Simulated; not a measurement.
# fcc Rh: the defect V_Rh+V_Rh

Method: PBE, PAW (plane waves to 420 eV). Cell and caveats: 32-site cell; 6×6×6 shifted k-points; start: the Rh site; Rh 2.71 Å away; finite-size errors of tenths of an eV; the relaxation kept the symmetry of the starting site; relaxed from one start, so a lower configuration may exist.

Neighbours after relaxation, in Å: of the emptied site: Rh 2.69, Rh 2.69, Rh 2.69, Rh 2.69, Rh 2.69, Rh 2.70, Rh 2.70, Rh 2.71 (the shell may go on); of the emptied site: Rh 2.68, Rh 2.69, Rh 2.69, Rh 2.69, Rh 2.69, Rh 2.70, Rh 2.70, Rh 2.71 (the shell may go on).

Formation energies E_f are those of the neutral cell. Chemical conditions: host crystal and elements as references (Δμ(Rh) = 0.00 eV; only phases computed here count, gases as isolated molecules at 0 K). Reference phases: Rh: fcc Rh.

The name describes the start; the neighbours show where the atoms ended.

```tsv
charge	moment (μB)	point group	largest move off a lattice site (Å)	E_f, host crystal and elements as references (eV)
0	not spin-polarised	D2h	0.03	3.69
```

Point groups are those of the whole cell at tolerances of 0.03 and 0.1 Å ("near" where only the looser one holds); none is given for unsettled states.

All states together cost roughly 17 core-minutes.
